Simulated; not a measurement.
For Sr2Sb (I4/mmm, No. 139), LDA (plane waves, PAW) gives:

```
Property                                 Value
------------------------------  --------------
equilibrium lattice constant a         4.878 Å
lattice parameter c                   17.417 Å
enthalpy of formation           -0.933 eV/atom
```

Task: What does r²SCAN (plane waves, PAW) give for the same quantities?

Result: 
- lattice constant a: 5.043 Å (rises by 3.4 %)
- lattice parameter c: 17.810 Å (grows by 2.3 %)
- formation enthalpy: -1.054 eV/atom (moves by -0.121 eV/atom)

Changes are worked out from the printed values.

Unless a cell is named, each level is at its own relaxed cell (LDA 34.53, r²SCAN 37.75 Å³/atom).

Levels without +SOC leave out spin–orbit coupling, which shifts energies and cells of such heavy elements.

The program's density-functional and Hartree–Fock values are scalar-relativistic unless marked +SOC, with PAW data made under PBE.
